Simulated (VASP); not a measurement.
**ZnF2: band gap against strain**

ZnF2 (rutile, P4_2/mnm, 12.246 Å³/atom and stress up to 0.23 GPa in the relaxed cell, c along z) under a strain ε along c (axis z), the other axes held. PBE in VASP (plane waves, PAW), 600 eV, 8×8×10 Γ-centred mesh, Gaussian smearing 0.05 eV; ions are relaxed, or left where forces stay under 0.02 eV/Å, within the symmetry of each cell. Against the start cell, which lies near the measured one, the relaxed cell differs by 6.3 % in volume and 1.8 % in c; the values below rest on it. Gaps are the smallest on the run's k-mesh, which can miss an edge that lies off it, without spin-orbit coupling; in all rows the valence edge lies at Γ and the conduction edge at Γ.

Here s stands for strain and Eg for gap.

| strain (%) | gap (eV) |
|---|---|
| -3.00 | ? |
| -2.00 | 3.490 |
| -1.50 | 3.475 |
| -1.00 | 3.465 |
| 0.00 | 3.436 |

**Question.** Fit Eg against s with a straight line, and predict the withheld value at s = -3.00.

**Answer.** Means: s -1.1250, Eg 3.4665. About the means, the sum of products is -0.058250 and the sum of squares of s is 2.1875; the slope is their ratio. Least squares gives Eg = 3.4365 - 0.02663·s. Residuals (row less fit): 0.0002, -0.0014, 0.0019, -0.0005; standard error 0.0017 (degrees of freedom: 2). Over these rows the gap moves by -2.7 ± 0.1 eV per unit strain. At the withheld row, Eg = 3.4365 - 0.02663 × (-3.0) = 3.5164 eV. The calculation gives 3.512 eV, 0.0044 eV below the prediction (5.8 % of the range of Eg, the withheld value included). The row lies outside the fitted rows, so this is an extrapolation. From the scatter of the fitted rows alone, a prediction at this place has a standard error of 0.0029 eV, so the miss is 1.5 times that.

A polynomial of degree 2 through the 5 other runs of the series gives 3.511 there, but it also draws on a run nearer to the withheld one. With a miss of only 1.5 standard errors and residuals that alternate in sign, these rows can't tell curvature from scatter. Rows are the converged runs of the series near zero and its far end, less any whose ions stayed unrelaxed beside relaxed ones; series whose fitted rows scatter by over a few per cent of the range, as at a crossing or softening among them, aren't shown in this form. Most that stay on the fit to the last digits aren't either.
